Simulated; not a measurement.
C (diamond structure), {100} plane, cut in the gap of 0.89 Å, slip along <100>. One fault in a tilted cell, atoms relaxed along the normal alone, height held. The relaxation kept the symmetry of its start, so a lower minimum of less symmetry isn't excluded. Γ-centred 10×10×2 mesh, Fermi-Dirac smearing of 0.05 eV. On the geometry relaxed with PBE (plane waves, PAW), PBE's highest fault energy of the shifts 1/6, 1/3, 1/2 and 2/3 is 17.35 J/m². No spin-orbit coupling.

Q: What does r2SCAN give on the same geometry, and which way does PBE differ? What does the single point cost against one with a GGA (PBEsol)?

A: 18.13 J/m²: PBE lies below it by 4 %. The others differ from it by -7 % (LDA), -6 % (PBEsol). A single point costs under twice PBEsol's. r2SCAN is a yardstick, not the exact value, and runs at PBE's lattice, where the bulk stands at -14.8 GPa in LDA, -6.5 GPa in PBEsol, -4.2 GPa in r2SCAN.
